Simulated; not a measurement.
Cell and atoms of molten Si24O53Nb2: The frame is taken from the liquid, at a set temperature of 3500 K (mean kinetic temperature of the stretch 3854 K), run with the CHGNet potential and a short-range wall. O atoms were pushed apart under 1.9 Å during the dynamics, to hinder bonds among them. The volume is set by the preparation, not predicted. It is a model cell: composition and starting density were chosen by hand, and all elements were melted together. The stretch lasted under a few ps.

```xyz
79
Lattice="10.5750 0.0000 0.0000 0.0000 10.5750 0.0000 0.0000 0.0000 10.5750" Properties=species:S:1:pos:R:3 pbc="T T T"
Si     8.5681     1.6681     2.7754
Si     4.4916     5.0496     3.3852
Si     7.7293     0.7773     7.5635
Si     9.4716     4.5774     2.9515
Si     9.2221     7.7445     9.8260
Si    10.3481     7.2361     1.7979
Si     6.6752     5.7784     4.1027
Si     2.6921     3.0305     1.7052
Si     1.7678     0.6505     2.1412
Si     1.1890     0.0756     4.9719
Si     7.5318     5.5847     8.8602
Si     5.6594     6.7654     1.1074
Si     2.5389     7.4606     3.6520
Si     8.8881    10.2767     1.4092
Si     6.8906     3.2747     8.2416
Si     1.9333     4.8513     7.4651
Si     5.4008     8.5555     3.3074
Si     9.9211     9.9188     9.2641
Si     1.9854     3.1699     9.2908
Si     1.7902     0.4276     9.9484
Si     6.0486     7.6261     7.7813
Si     0.3023     3.2033     5.4551
Si     6.2053     0.7291     4.6316
Si     2.6379     6.9307     6.5903
O      3.3650     7.9877     7.3350
O      1.0840     9.6049     8.7744
O      9.6352     6.6662     5.5742
O      8.3743     8.9094    10.3275
O      0.0580     9.8040     5.9157
O      6.4473     0.5486     6.2847
O      1.7603     4.8575     9.2914
O      7.5613     8.2349     7.7119
O      0.5405     1.5368     5.3859
O      8.8491     6.4983     8.9589
O      6.8742     6.5872    10.4828
O      9.2083     8.4153     2.0512
O      3.0138     3.1904     7.9561
O      3.3431     5.4271     6.5667
O      5.6993     5.5510     2.2981
O      1.0402     2.3712     2.1768
O      2.8589     0.1296     5.4860
O      5.9239     2.1383     8.9015
O      6.4373     7.2907     4.5643
O      9.2132     2.8841     1.8991
O      9.9954     8.0378     8.4668
O      5.0878     1.9030     3.9391
O      3.7339     3.8461     2.5981
O      5.9375     8.6124     1.6218
O      8.7702     0.2564     8.7905
O      0.1409     7.2615     0.1949
O      1.4246    10.2531     0.7256
O      3.1086     1.1233     1.6159
O      1.4019     6.4843     7.2451
O      7.3986     2.4176     6.9008
O      5.8597     4.8547     8.3711
O      3.2487     6.1100     3.5850
O      2.0717     7.5245     5.1297
O      8.5260     4.0789     8.6626
O      2.4161     3.3712     0.3788
O      4.2450     6.8156     0.5081
O      1.0601     1.7185     9.2317
O      3.7554     8.5964     3.5771
O      9.7508     5.6884     1.8846
O      5.6581     6.4154     6.7921
O      8.2730     5.3461     4.2256
O      6.5314     9.7478     3.6348
O      9.5200     0.4834     2.4403
O      5.6724     4.5696     4.4559
O      9.8678     0.1838     0.0999
O      1.2665     7.6141     2.6635
O      7.9613     1.6624     4.2840
O      0.3541     4.3553     4.0259
O      1.5466    10.4394     3.4079
O      7.4676     0.8927     1.6624
O      3.4125     0.0684     9.3370
O      0.6263     3.8329     7.0991
O      5.4086     9.5526     7.9057
Nb    10.1263     7.8821     6.5572
Nb     3.6087     9.9987     7.4596
```

Computed with PBE, scalar-relativistic without spin-orbit coupling (plane waves to 420 eV, PAW). Sampling: the zone centre alone; Fermi-Dirac width 0.1 eV; no spin polarisation.

Q: What static pressure (without the ions' kinetic part) does the frame have on this sampling and cutoff?

A: -2.39 GPa

Q: Which atoms bear the largest forces, and how large is the r.m.s. force component?

A: Si8 (13.50 eV/Å along [-0.01, -0.56, 0.83]), O59 (13.05 eV/Å along [-0.09, 0.18, -0.98]), O67 (12.60 eV/Å along [0.72, 0.13, 0.68]), Si14 (11.11 eV/Å along [-0.49, -0.55, -0.68]), O53 (10.11 eV/Å along [-0.93, -0.14, 0.34]), Si24 (8.93 eV/Å along [0.55, -0.18, -0.82]), O25 (8.22 eV/Å along [0.37, 0.86, 0.36]), O49 (8.14 eV/Å along [-0.52, 0.41, -0.75]). The r.m.s. component is 2.95 eV/Å.
